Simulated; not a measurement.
## Input and output of a self-consistent single point for Fe2Si (I4mm, 3 atoms in the cell) (unnamed code)

Method: PBEsol, default PAW files made with PBE (plane waves; the unnamed code).

Input as run:

Unnamed-code input:
```yaml
# Fe2Si
crystal:
  lattice:
    - [-1.34344300, 1.34344300, 4.43921200]
    - [1.34344300, -1.34344300, 4.43921200]
    - [1.34344300, 1.34344300, -4.43921200]
  atoms:
    - { symbol: Fe, position: [0.34526200, 0.34526200, 0.00000000], spin: 4.0 }
    - { symbol: Fe, position: [0.66037000, 0.66037000, 0.00000000], spin: 4.0 }
    - { symbol: Si, position: [0.00000000, 0.00000000, 0.00000000] }
basis:
  ecutwfc: 420.0
kpoints:
  mp_grid: { grid: [8, 8, 8] }
hamiltonian:
  xc: pbesol
  pseudopotentials: { kind: paw }
magnetization:
  spin_polarized: true
scf:
  occupations: { method: gaussian, width: 0.1 }
output:
  forces: true
  eigenvalues: true
  stress: true
```

Log, with long lists cut:

```
WARN dft: RAYON_NUM_THREADS=1 ignored (pool sized by the plan → 1); use --threads N
basis.fft_grid_basis auto: the FFT boxes are laid along the combinations [[1, 0, 1], [0, 1, 1], [0, 0, 1]] of the cell's own vectors, 2.687, 2.687 and 4.829 Å …
Pseudopotentials: kind: paw
Pseudopotential: Fe, paw, valence charge 16
Pseudopotential: Si, paw, valence charge 4
Crystal: 3 atoms, lattice volume = 32.048 Å³
Basis set: ecut = 420 eV, 627 PW (Γ), FFT grids on a1+a3, a2+a3, a3, exchange–correlation on 36×36×72 points (8 copies of the dense FFT grid, shifted against one another)
Bands: 27, of which v1, the nominal top of the filled ones, is band 18 counted from 1 (17 counted from 0)
Symmetry: 8 space group operations
Space group: I4mm (ITA 107), of the structure as read, at distance tolerance 3.2e-5 Å
Magnetic group: BNS 107.227 (UNI 887), of the structure as read, at distance tolerance 3.2e-5 Å
k-points: 59 of 512 (time reversal used)
PAW frozen core: Fe, regenerated for the run's functional, and the local potential with it
PAW frozen core: Si, regenerated for the run's functional, and the local potential with it
Initial density: superposition of atomic densities (chi_scale 0.1, normalization cell)
Starting moments: Σ|m| = 8 μB on 2 of 3 sites
Initial wavefunctions: pseudopotential atomic-orbital guess
Eigensolver: davidson
Functional: x = pbesol(κ = 0.804, μ = 0.12345679012345678), c = pbesol(β = 0.046)
SCF iter   1: F=—  HF=-9522.278505 eV  |F-HF|=—  |Δ(HF+E_count)|=         —  Δρ=3.12e-1 (↑3.12e-1 ↓1.76e-1)  dr2=5.06e0  dr2_m=1.72e1  M=2.412 μB ∫|m|=2.674 μB  β_m=0.30  ethr=3.10e-3  ⟨swp⟩=5.2  Hψ=12748  notcnv=0
Mixer restart at iter 1: flushing history
all-band conjugate gradients solve this SCF's bands
preconditioner: auto → Kerker (q_TF=auto, 2.782 Å⁻¹)
spin=Collinear: Kerker preconditioning applied to the charge; magnetization (m = ρ↑ − ρ↓) channel mixes plain (no charge-response kernel on spin).
SCF iter   2: F=—  HF=-9519.031610 eV  |F-HF|=—  |Δ(HF+E_count)|=         —  Δρ=1.66e-1 (↑1.66e-1 ↓1.43e-1)  dr2=2.99e-1  dr2_m=6.98e0  M=2.643 μB ∫|m|=2.946 μB  β_m=0.30  ethr=3.10e-3  ⟨swp⟩=3.2  Hψ=6742  notcnv=0  defer=281
Mixer restart at iter 2: flushing history
SCF iter   3: F=—  HF=-9519.163210 eV  |F-HF|=—  |Δ(HF+E_count)|=         —  Δρ=1.10e-1 (↑1.07e-1 ↓1.10e-1)  dr2=1.62e-1  dr2_m=3.45e0  M=2.631 μB ∫|m|=2.937 μB  β_m=0.30  ethr=8.31e-4  ⟨swp⟩=2.0  Hψ=4307  notcnv=0  defer=281
Mixer restart at iter 3: flushing history
SCF iter   4: F=—  HF=-9519.542409 eV  |F-HF|=—  |Δ(HF+E_count)|=   3.79e-1  Δρ=8.34e-2 (↑7.45e-2 ↓8.34e-2)  dr2=1.79e-1  dr2_m=1.81e0  M=2.586 μB ∫|m|=2.892 μB  β_m=0.65  ethr=4.50e-4  ⟨swp⟩=2.1  Hψ=4374  notcnv=0  defer=281
SCF iter   5: F=—  HF=-9520.283478 eV  |F-HF|=—  |Δ(HF+E_count)|=   7.41e-1  Δρ=9.02e-3 (↑9.02e-3 ↓8.62e-3)  dr2=6.24e-2  dr2_m=1.40e-2  M=2.378 μB ∫|m|=2.673 μB  β_m=0.79  ethr=4.50e-4  ⟨swp⟩=3.0  Hψ=6952  notcnv=0  defer=281
SCF iter   6: F=—  HF=-9520.257773 eV  |F-HF|=—  |Δ(HF+E_count)|=   2.57e-2  Δρ=7.77e-3 (↑7.77e-3 ↓3.80e-3)  dr2=4.22e-2  dr2_m=1.44e-3  M=2.375 μB ∫|m|=2.664 μB  β_m=0.67  ethr=1.73e-4  ⟨swp⟩=2.1  Hψ=6405  notcnv=0  defer=284
SCF iter   7: F=—  HF=-9520.244132 eV  |F-HF|=—  |Δ(HF+E_count)|=   1.36e-2  Δρ=4.13e-3 (↑4.13e-3 ↓2.91e-3)  dr2=8.67e-3  dr2_m=2.30e-4  M=2.337 μB ∫|m|=2.617 μB  β_m=0.84  ethr=1.17e-4  ⟨swp⟩=2.5  Hψ=5457  notcnv=0  defer=284
SCF iter   8: F=—  HF=-9520.249153 eV  |F-HF|=—  |Δ(HF+E_count)|=   5.02e-3  Δρ=3.17e-3 (↑3.17e-3 ↓1.88e-3)  dr2=5.46e-3  dr2_m=2.00e-4  M=2.340 μB ∫|m|=2.620 μB  β_m=0.92  ethr=2.41e-5  ⟨swp⟩=1.8  Hψ=3871  notcnv=0  defer=284
SCF iter   9: F=—  HF=-9520.249356 eV  |F-HF|=—  |Δ(HF+E_count)|=   2.03e-4  Δρ=1.52e-3 (↑1.52e-3 ↓7.65e-4)  dr2=1.15e-3  dr2_m=4.63e-5  M=2.351 μB ∫|m|=2.631 μB  β_m=0.65  ethr=1.52e-5  ⟨swp⟩=2.1  Hψ=4616  notcnv=0  defer=284
SCF iter  10: F=—  HF=-9520.249172 eV  |F-HF|=—  |Δ(HF+E_count)|=   1.83e-4  Δρ=3.13e-4 (↑3.13e-4 ↓1.73e-4)  dr2=3.62e-5  dr2_m=6.66e-6  M=2.350 μB ∫|m|=2.631 μB  β_m=0.82  ethr=3.19e-6  ⟨swp⟩=2.4  Hψ=4724  notcnv=0  defer=283
SCF iter  11: F=—  HF=-9520.249165 eV  |F-HF|=—  |Δ(HF+E_count)|=   7.58e-6  Δρ=1.28e-4 (↑1.28e-4 ↓8.59e-5)  dr2=1.12e-5  dr2_m=5.28e-7  M=2.349 μB ∫|m|=2.630 μB  β_m=0.90  ethr=1.01e-7  ⟨swp⟩=2.0  Hψ=4384  notcnv=0  defer=283
SCF iter  12: F=—  HF=-9520.249165 eV  |F-HF|=—  |Δ(HF+E_count)|=   3.87e-7  Δρ=4.52e-5 (↑4.52e-5 ↓2.60e-5)  dr2=1.20e-6  dr2_m=6.92e-8  M=2.350 μB ∫|m|=2.630 μB  β_m=0.95  ethr=3.11e-8  ⟨swp⟩=2.2  Hψ=3722  notcnv=0  defer=283
SCF iter  13: F=—  HF=-9520.249165 eV  |F-HF|=—  |Δ(HF+E_count)|=   9.94e-8  Δρ=7.72e-6 (↑3.56e-6 ↓7.72e-6)  dr2=1.22e-8  dr2_m=7.67e-9  M=2.350 μB ∫|m|=2.630 μB  β_m=0.97  ethr=3.34e-9  ⟨swp⟩=2.1  Hψ=3926  notcnv=0  defer=283
SCF iter  14: F=-9520.249165 eV  HF=-9520.249165 eV  |F-HF|=1.94e-9  |Δ(HF+E_count)|=  2.15e-10  Δρ=2.24e-6 (↑2.24e-6 ↓1.29e-6)  dr2=1.81e-9  dr2_m=3.57e-10  M=2.350 μB ∫|m|=2.630 μB  ethr=3.38e-11  ⟨swp⟩=6.7  Hψ=12957  notcnv=0
SCF 1 converged in 14 iterations: F = -9520.249165 eV  dr2 = 1.81e-9
SCF converged after 14 iterations
Magnetization: 2.3499 μB (19.1750 up, 16.8250 down)
Absolute magnetization: 2.6304 μB (∫|ρ↑−ρ↓|, with the PAW one-centre terms)
Spin contamination: 0.0343 ħ² per cell (⟨S²⟩ above its minimum at these occupations)
Per-site moments (μB) at R_I (Å): [(1.149287859378714, 0.9671419337063752), (1.303126961747321, 0.9793707523831667), (-0.05274878177531935, 0.9671419337063752)]
Free energy (F): -9520.249165 eV
Harris-Foulkes:  -9520.249165 eV  (|F-HF|=1.94e-9)
Internal energy: -9520.239334 eV  (E = F + TS)
E sigma→0 (E₀):  -9520.244250 eV
Entropy (-TS):   -0.009831 eV (-3.277 meV/atom)
Fermi energy:    18.137338 eV
--- Per-component energies (eV) ---
  E_band       = -389.718639
  E_kinetic    = 757.898666
  E_local      = -4815.945387  (includes V_loc(G=0)·N_el)
  E_nonlocal   = 458.757572
  E_hartree    = 2080.587513
  E_xc         = -294.412987
  E_vxc        = -356.995645  (∫ρ·V_xc dr)
  E_paw        = -3166.778585  (= ΣΔE_a)
  E_vpaw       = -594.607778  (= ΣTr[D̂ρ^β])
  E_aug_tail   = 0.001734  (compensation charges beyond the density's cutoff)
  E_ewald      = -4540.737824
  E_core_change = 0.389964  (= ΣΔE_core)
  E_smearing   = -0.009831  (= −TS)
  E_closure    = 0.000000  (closes the sum)
  Σ components = -9520.249165   (vs F -9520.249165, Δ=0.00e0)
--- Forces (eV/Å), atoms counted from 1 ---
  atom   1  Fe     0.00000000     0.00000000    -0.65350597
  atom   2  Fe    -0.00000000    -0.00000000     0.47863169
  atom   3  Si    -0.00000000    -0.00000000     0.17487363
  max |Σ_I F_I| component: 6.56e-7 eV/Å
--- Stress (GPa, compression-positive) ---
       -5.684926       0.000000      -0.000000
        0.000000      -5.684926      -0.000000
       -0.000000       0.000000      -6.081144
  P = ⅓ Tr σ = -5.8170 GPa (-58.170 kbar)
  The stress holds the Pulay correction. Without it, at fixed plane waves, as pw.x and ABINIT print it: P = -5.9068 GPa
--- Band table (eV; the first three rows and the last of 118) ---
  k-point 0 ↑: bands = ["-69.1015", "-68.9737", "-35.3669", "-35.2600", "-35.2600", "-35.1244", "-35.1145", "-35.1145", "5.2106", "11.9055", "14.0083", "14.5391", "15.4653", "16.5702", "16.5702", "16.8230", "16.8230", "17.0395", "17.4773", [...]
  k-point 1 ↑: bands = ["-69.0964", "-68.9719", "-35.3613", "-35.2784", "-35.2783", "-35.1405", "-35.1285", "-35.1124", "5.8349", "12.4179", "14.2426", "14.7448", "14.9619", "15.9060", "16.4066", "16.4161", "16.8086", "17.0319", "17.5008", [...]
  k-point 2 ↑: bands = ["-69.0852", "-68.9667", "-35.3557", "-35.3228", "-35.3035", "-35.1809", "-35.1618", "-35.1146", "7.5783", "13.5154", "13.9331", "14.4972", "15.1779", "15.2237", "15.9330", "16.2091", "16.2312", "17.2393", "17.4686", [...]
  k-point 58 ↓: bands = ["-67.6479", "-67.5700", "-33.8869", "-33.8727", "-33.8727", "-33.7476", "-33.7476", "-33.7438", "5.8625", "9.9379", "14.8103", "14.9491", "16.8992", "16.8992", "16.9638", "18.4618", "18.9080", "18.9080", "19.0938", [...]
```

The run converged in 14 iterations.

The starting cell comes from a database of computed structures (which also holds hypothetical and non-ambient phases and stackings), without a prior relaxation at this level. Its lattice was rescaled by up to half a per cent. One atom was moved a little off its site on purpose. The magnetic order is the one reached from the typed start; others were not searched systematically. With a pressure of about -6 GPa the cell is away from its equilibrium volume at this level. The unnamed code's pressure includes its estimate of the finite-basis (Pulay) stress.
